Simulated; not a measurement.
# What uniaxial strain ε_zz = −1.50 % does to BeS

The reference is BeS in the zinc blende structure (space group F-43m, No. 216; a = 4.869 Å). Axes: x, y, z lie along the cube axes.

Now apply this change: uniaxial strain ε_zz = −1.50 %, all other strain components held at zero; the atoms relax in the strained cell.

Calculations: r2SCAN (PAW, without spin-orbit coupling). k-mesh 12×12×12 (Γ-centred); smearing 0.05 eV (Fermi–Dirac).

The space group goes from F-43m (No. 216) to I-4m2 (No. 119) and the energy rises by 1.7 meV/atom. The pressure (mean of the normal stresses, compression positive) goes from zero to 1.51 GPa and the band gap drops by 0.17 eV, from 3.59 eV to 3.42 eV. The gap character amounts to indirect, Γ → M and the smallest direct gap drops by 0.06 eV, from 6.22 eV to 6.16 eV. The electron mass goes from 0.79 mₑ along k, 0.29 mₑ across (at X) to 0.77 mₑ along k, 0.29 mₑ across (at M) and the valence-band top at Γ (three highest levels, from the VBM) goes from 0.00, 0.00, 0.00 eV to 0.00, -0.08, -0.08 eV. The stress (xx, yy, zz, yz, xz, xy; compression positive) is (1.01, 1.01, 2.51, 0.00, 0.00, 0.00) GPa.

Final structure:

```
CELL_PARAMETERS angstrom
      0.00000     2.43431     2.39780
      2.43431     0.00000     2.39780
      2.43431     2.43431     0.00000
ATOMIC_POSITIONS crystal
  Be 0.00000 0.00000 0.00000
  S  0.25000 0.25000 0.25000
```

Cost of the whole job for the changed cell (relaxation, final SCF and bands): very roughly 40 core-seconds.

Masses are band curvatures over ±0.01 Å⁻¹ around the edge. Along k means along the line from Γ to the band edge. Stability against distortions was not tested. k-point labels follow each cell's own Brillouin zone.
